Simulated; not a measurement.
# V2AsC: response to strain

Start from V₂AsC (space group P6_3/mmc, No. 194; a = 3.0696 Å, c = 11.2966 Å; a cell from a computed database, its experimental status unchecked). Axes: x lies along a and z along c of the hexagonal cell.

Strains are applied to the cell and any free atomic positions relax; under biaxial strain the out-of-plane vector relaxes too.

Computed with Kohn–Sham DFT with the PBEsol functional, run with PAW and 420 eV plane waves, no SOC.

Notes on the quantities. pressure: mean of the normal stresses, compression positive.

| case | pressure | shortest interatomic distance |
|---|---|---|
| base | 0.0 GPa | 205.1 pm |
| biaxial strain −0.95 %, plane normal [001], relaxed out of plane | 2.1 GPa | 204.2 pm |
| biaxial strain −0.37 %, plane normal [001], relaxed out of plane | 0.8 GPa | 204.7 pm |
| biaxial strain +2.26 %, plane normal [001], relaxed out of plane | -4.5 GPa | 207.3 pm |
| isotropic strain +3.64 % | -18.4 GPa | 210.7 pm |

Without a gap, meshes like the base's 17×17×4 leave anisotropic stresses uncertain by several tenths of a GPa, and small strain energies with them. No phonon test of stability was made. Starting moments died away, wholly or in part, for the base; another magnetic solution may exist. The final runs are not spin-polarised. V2AsC has a high density of states at the Fermi level and may be magnetic at this level.
